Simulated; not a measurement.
## CdGeAs$_{2}$ in the chalcopyrite structure (space group I-42d, No. 122)

CdGeAs$_{2}$ is modelled in the tetragonal space group I-42d (No. 122), the chalcopyrite structure, Pearson symbol tI16. Conventional cell: a = 5.9422 Å, b = 5.9422 Å, c = 11.3126 Å, α = 90.00°, β = 90.00°, γ = 90.00°. Cd on 4a is coordinated by 4 As at 2.623 Å (tetrahedral). Ge on 4b has 4 As at 2.447 Å (tetrahedral). As on 8d is surrounded by 2 Ge at 2.447 Å and 2 Cd at 2.623 Å (tetrahedral). (Neighbours: up to the widest gap in distance over summed covalent radii, below 1.35, at either atom; cation-cation and far metal-metal contacts left out.)
(The calculation used a cell of 8 atoms; values per cell refer to that cell.)

Computed with an electronic-structure code, PBEsol, PAW, cutoff 420 eV, no spin-orbit coupling. Settings: 8×8×8 k-points, 0.05 eV Fermi–Dirac smearing.

The volume per atom comes out as 24.97 Å³ and the density is 5.57 g/cm³. The band gap comes out as 0.13 eV (only an upper bound: the lowest empty level found, at Γ, is not a true minimum, as its band falls away from Γ in some directions) and the total energy is -5515.958 eV/atom (σ→0; compares only within this code and set-up).

Whether these cells are dynamically stable was not tested. A zero or small gap of CdGeAs2 can be the functional's error rather than a property of the material.
